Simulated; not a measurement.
Consider Ta2O5 (space group C2, No. 5; a = 5.9244 Å, b = 5.0763 Å, c = 5.7491 Å, α = 90.00°, β = 117.45°, γ = 90.00°; a cell from a computed database, its experimental status unchecked).

Modification: cell and atoms relaxed at a pressure of 0.3 GPa.

Levels (PAW): PBEsol (420 eV, no SOC); PBEsol+SOC (420 eV, noncollinear with spin-orbit coupling).

The geometry is relaxed with PBEsol.

| Property | Result |
|---|---|
| PBEsol pressure | 0.30 GPa |
| PBEsol lowest conduction level above the VBM at special points | V₂ 2.40 eV; M₂ 2.84 eV; Y₂ 2.85 eV; C 2.86 eV |
| PBEsol smallest direct gap | 2.87 eV |
| PBEsol valence-band top at Γ | 0.00, -1.02, -1.47 eV |

With PBEsol+SOC at the same geometry, the pressure decreases by 0.29 GPa, from 0.30 GPa to 0.01 GPa; the lowest conduction level above the VBM at special points becomes V₂ 2.39 eV; M₂ 2.83 eV; Y₂ 2.75 eV; C 2.75 eV (PBEsol: V₂ 2.40 eV; M₂ 2.84 eV; Y₂ 2.85 eV; C 2.86 eV); the smallest direct gap decreases by 0.104 eV to 2.76 eV; the valence-band top at Γ (three highest Kramers pairs, from the VBM) remains 0.00, -1.02, -1.47 eV.

Single points use the geometry relaxed with PBEsol. Differences between runs with and without spin-orbit coupling are approximate. With Ta present, leaving out spin-orbit coupling can change the band edges. Load acts through the strain it causes; cell and atoms are relaxed under it. No phonon test of stability was made.
